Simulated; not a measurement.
An input (PBE, no SOC):

Input:
```yaml
crystal:
  lattice:
    - [4.8123861136, 0, 0]
    - [0, 4.8123861136, 0]
    - [0, 0, 4.7546374802]
  atoms:
    - { symbol: Ag, position: [0.75, 0.25, 0.75] }
    - { symbol: Ag, position: [0.25, 0.75, 0.75] }
    - { symbol: Ag, position: [0.75, 0.75, 0.25] }
    - { symbol: Ag, position: [0.25, 0.25, 0.25] }
    - { symbol: O, position: [0, 0, 0] }
    - { symbol: O, position: [0.5, 0.5, 0.5] }
basis: { ecutwfc: 420, ecutrho_ratio: 4, xc_grid: 2, fft_grid_basis: typed }
kpoints: { mp_grid: { grid: [7, 7, 7] } }
hamiltonian:
  xc: pbe
  dispersion: none
  pseudopotentials: { kind: paw }
scf: { occupations: { method: fermi_dirac, width: 0.05 }, convergence: { dr2_threshold: 0.0000000006 } }
relax: { f_tol: 0.005, max_steps: 50 }
output: { forces: true, stress: true }
checkpoint: { write: state.ck, write_every: 1000 }
```

### Question
Which symmetry and how many k-points will the program report, and about how many plane waves at Γ?

### Answer
Space group P42/nnm (ITA 134) with 16 operations, k-points 40 of 343, and 2107 plane waves at Γ.

### Question
And the final pressure?

### Answer
0.87 GPa (compression positive).

The cells carry an imposed strain or load. No phonon test of stability was made. No Hubbard U is applied, and correlation can decide whether such a compound is a metal. The final runs are not spin-polarised. The cell was made from Ag$_{2}$O (space group Pn-3m, No. 224) by this change: uniaxial strain ε_zz = −1.20 %.
